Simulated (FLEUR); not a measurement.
## FLEUR on TmIr (P4mm, 2 atoms in the cell)

The first run did not converge. Several remedies were tried. Method: DFT, PBEsol, all-electron FLAPW (FLEUR), scalar-relativistic valence.

This input was run:

```xml
<?xml version="1.0" encoding="UTF-8" standalone="no"?>
<fleurInput fleurInputVersion="0.39">
   <comment>
      TmIr                                                                                                
   </comment>
   <calculationSetup>
      <cutoffs Kmax="4.0" Gmax="20.0" GmaxXC="20.0" numbands="0"/>
      <scfLoop itmax="60" minDistance="0.00001" maxIterBroyd="99" imix="Anderson" alpha="0.05" precondParam="0.0" spinf="2.0"/>
      <coreElectrons ctail="T" frcor="F" kcrel="0" coretail_lmax="0"/>
      <xcFunctional name="PBEs" relativisticCorrections="F"/>
      <magnetism jspins="2"/>
      <soc l_soc="F" theta="0.0" phi="0.0" spav="F"/>
      <expertModes spex="0" secvar="F"/>
      <geometryOptimization l_f="T" forcealpha="1.0" forcemix="BFGS" epsdisp="0.00001" epsforce="0.00001"/>
      <ldaU l_linMix="F" mixParam="0.05" spinf="1.0"/>
   </calculationSetup>
   <cell>
      <bzIntegration valenceElectrons="54.0" mode="hist" fermiSmearingEnergy="0.00367493">
         <kPointListSelection listName="default-1"/>
         <!-- k-points included here -->
         <xi:include xmlns:xi="http://www.w3.org/2001/XInclude" href="kpts.xml"> </xi:include>
      </bzIntegration>
      <!-- symmetry operations included here -->
      <xi:include xmlns:xi="http://www.w3.org/2001/XInclude" href="sym.xml"> </xi:include>
      <bulkLattice scale="1.0">
         <bravaisMatrix>
            <row-1>    6.3620464573845892     0.0000000000000000     0.0000000000000000</row-1>
            <row-2>    0.0000000000000000     6.3620464573845892     0.0000000000000000</row-2>
            <row-3>    0.0000000000000000     0.0000000000000000     6.3620464573845892</row-3>
         </bravaisMatrix>
      </bulkLattice>
   </cell>
   <atomSpecies>
      <species name="Thulium (T2.000" element="Tm" atomicNumber="69">
         <mtSphere radius="2.47" gridPoints="817" logIncrement="0.016"/>
         <atomicCutoffs lmax="7" lnonsphr="5"/>
         <electronConfig flipSpins="F">
            <coreConfig>(1s1/2) (2s1/2) (2p1/2) (2p3/2) (3s1/2) (3p1/2) (3p3/2) (4s1/2) (3d3/2) (3d5/2) (4p1/2) (4p3/2) (4d3/2) (4d5/2)</coreConfig>
            <valenceConfig>(5s1/2) (5p1/2) (5p3/2) (6s1/2) (4f5/2) (4f7/2)</valenceConfig>
            <stateOccupation state="(4f5/2)" spinUp="3.0" spinDown="2.5714285714286"/>
            <stateOccupation state="(4f7/2)" spinUp="4.0" spinDown="3.4285714285714"/>
         </electronConfig>
         <energyParameters s="6" p="5" d="5" f="4"/>
         <lo type="SCLO" l="0" n="5" eDeriv="0"/>
         <lo type="HELO" l="1" n="6" eDeriv="0"/>
         <lo type="HELO" l="1" n="6" eDeriv="1"/>
         <lo type="SCLO" l="2" n="5" eDeriv="2"/>
         <lo type="SCLO" l="3" n="4" eDeriv="2"/>
      </species>
      <species name="Iridium (Ir)" element="Ir" atomicNumber="77">
         <mtSphere radius="2.59" gridPoints="857" logIncrement="0.016"/>
         <atomicCutoffs lmax="7" lnonsphr="5"/>
         <electronConfig flipSpins="F">
            <coreConfig>(1s1/2) (2s1/2) (2p1/2) (2p3/2) (3s1/2) (3p1/2) (3p3/2) (4s1/2) (3d3/2) (3d5/2) (4p1/2) (4p3/2) (4d3/2) (4d5/2)</coreConfig>
            <valenceConfig>(4f5/2) (4f7/2) (5s1/2) (5p1/2) (5p3/2) (6s1/2) (5d3/2) (5d5/2)</valenceConfig>
            <stateOccupation state="(5d3/2)" spinUp="1.4" spinDown="1.4"/>
            <stateOccupation state="(5d5/2)" spinUp="2.1" spinDown="2.1"/>
         </electronConfig>
         <energyParameters s="6" p="6" d="5" f="5"/>
         <lo type="SCLO" l="0" n="5" eDeriv="0"/>
         <lo type="SCLO" l="0" n="5" eDeriv="1"/>
         <lo type="SCLO" l="1" n="5" eDeriv="0"/>
         <lo type="SCLO" l="1" n="5" eDeriv="1"/>
         <lo type="SCLO" l="3" n="4" eDeriv="0"/>
         <lo type="SCLO" l="3" n="4" eDeriv="1"/>
         <lo type="SCLO" l="2" n="5" eDeriv="2"/>
      </species>
   </atomSpecies>
   <atomGroups>
      <atomGroup species="Thulium (T2.000">
         <relPos label="                   1">1.000/2.000 1.000/2.000 -.4851480000</relPos>
         <force calculate="T" relaxXYZ="TTT"/>
      </atomGroup>
      <atomGroup species="Iridium (Ir)">
         <relPos label="                   2">.0000000000 .0000000000 .0000000000</relPos>
         <force calculate="T" relaxXYZ="TTT"/>
      </atomGroup>
   </atomGroups>
   <output dos="F" band="F" slice="F">
      <checks vchk="F" cdinf="F"/>
      <bandDOS minEnergy="-.5*Htr" maxEnergy="0.5*Htr" sigma="0.015" storeEVData="T"/>
      <vacuumDOS vacdos="F" integ="F" star="F" nstars="0" locx1="0.0" locy1="0.0" locx2="0.0" locy2="0.0" nstm="0" tworkf="0.0"/>
      <unfoldingBand unfoldBand="F" supercellX="1" supercellY="1" supercellZ="1"/>
      <plotting iplot="0" polar="F">
         <plot TwoD="T" vec1="  1.0  0.0  0.0" vec2="  0.0  1.0  0.0" vec3="  0.0  0.0  1.0" zero="  0.0  0.0  0.0" file="plot"/>
      </plotting>
      <chargeDensitySlicing numkpt="0" minEigenval="0.0" maxEigenval="0.0" nnne="0" pallst="F"/>
      <specialOutput eonly="F"/>
      <magneticCircularDichroism mcd="F" energyLo="-10.0" energyUp="0.0"/>
   </output>
  <!-- We include the file relax.xml here to enable relaxations (see documentation) -->
  <xi:include xmlns:xi="http://www.w3.org/2001/XInclude" href="relax.xml"> <xi:fallback/> </xi:include>
</fleurInput>

<!--
Command line when calling inpgen (only for documentation purposes):
inpgen -f inp.txt -profile fast

Initial (original) inpgen input (only for documentation purposes):
TmIr
&input film=f /
3.3666500000 0.0000000000 0.0000000000
0.0000000000 3.3666500000 0.0000000000
0.0000000000 0.0000000000 3.3666500000
1.8897261246
1.0 1.0 1.0

2
69 0.5000000000 0.5000000000 0.5148520000 : 2.00
77 0.0000000000 0.0000000000 0.0000000000 : 0.00

&comp jspins=2 /
&exco xctyp='PBEs' /
&kpt div1=5 div2=5 div3=5 /
&end /
-->
```

Output (repeated stretches shortened):

```
 Iteration:     1   Distance:     164.18479049 me/bohr^3
 Iteration:     2   Distance:      45.46778037 me/bohr^3
 Iteration:     3   Distance:      23.89217496 me/bohr^3
 Iteration:     4   Distance:      25.86917844 me/bohr^3
 Iteration:     5   Distance:      27.45361968 me/bohr^3
   [... 51 lines left out ...]
 Iteration:    57   Distance:       1.17961037 me/bohr^3
 Iteration:    58   Distance:       1.64061697 me/bohr^3
 Iteration:    59   Distance:       1.54320524 me/bohr^3
 Iteration:    60   Distance:       1.39496216 me/bohr^3
 Run finished successfully
 Stop message:
   all done

[file out, last iteration]
             iter=     60
[...]
          total density-effective poten   -5.4631210117E+04
          total charge density-energy d   -6.2669873990E+02
 Updated energy parameters for spin:           1
 Updated energy parameters for spin:           2
[...]
 fermi energy and band-weighting factors:
    1.248356    1.285423

[...]
FERMIE:
   [... lines left out ...]
          first approx. to ef    (T=0)  :   0.451258 htr   (energy of the highest occ. eigenvalue)
FERHIS:  Fermi-Energy by histogram:
          bandgap                     :   0.000002 htr
          charge neutrality (T=0)     :   0.040000    (zero if the highest occ. eigenvalue is "entirely" occupied)
     EF_NEWTON:  Adjust Fermi-Energy by Newton-Method.
 Direct bandgap for spin            1 :    6.9249115995562049E-002  Htr
 Direct bandgap for spin            2 :    9.2136524209690540E-004  Htr
 ---->    free energy=                    -31431.0301369635 htr
   [... lines left out ...]
SPIN-2 FORCE FOR ATOM TYPE=  2  X=  0.000   Y=  0.000   Z=  0.000      FX_SP = 0.000000 FY_SP = 0.000000 FZ_SP = 0.005171
 ***** TOTAL FORCES ON ATOMS *****
 TOTAL FORCE FOR ATOM TYPE=  1  X=  3.181   Y=  3.181   Z= -3.087
                       FX_TOT= 0.000000 FY_TOT= 0.000000 FZ_TOT=-0.005011
 TOTAL FORCE FOR ATOM TYPE=  2  X=  0.000   Y=  0.000   Z=  0.000
                       FX_TOT= 0.000000 FY_TOT= 0.000000 FZ_TOT= 0.004834
No new postions, force convergence required= 0.00001; max force distance= 0.00000
---->    distance of charge densities for spin  1                 it=   60:     0.024574 me/bohr**3
---->    distance of charge densities for spin  2                 it=   60:     1.389395 me/bohr**3
---->    distance of charge densities for it=   60:     1.384243 me/bohr**3
---->    distance of spin densities for it=   60:     1.394962 me/bohr**3
GENERALIZED ANDERSON MIXING: alpha=   0.05000 History-length=59
     ******* it= 60  is completed********
```

**Question.** Which changes of the SCF settings fix it?

**Answer.** Either of two changes, each made alone, brought convergence: precondParam: 0 → 1, or fermiSmearingEnergy: 0.00367493 Htr → 0.00734986 Htr.

```
change                                                       ending  iterations  energy (eV/atom)  net moment (μB/atom)
----------------------------------------------------  -------------  ----------  ----------------  --------------------
imix: Anderson → pPulay                               not converged          60                 –                     –
imix: Anderson → aPulay                               not converged          60                 –                     –
precondParam: 0 → 1                                       converged          43      -427640.9630                  0.95
precondParam: 0 → 0.3                                 not converged          60                 –                     –
fermiSmearingEnergy: 0.00367493 Htr → 0.00734986 Htr      converged          36      -427641.1426                  0.88
```

The starting cell comes from a database of computed structures (which also holds hypothetical and non-ambient phases and stackings), without a prior relaxation at this level. Its lattice was rescaled by up to half a per cent. One atom was moved a little off its site on purpose. Spin-orbit coupling is off, and the Tm 4f shell is treated without a Hubbard U, so the moments are not a guide to the real material. The two converged runs use different smearing widths, so their energies can't be compared to tell which state is lower.
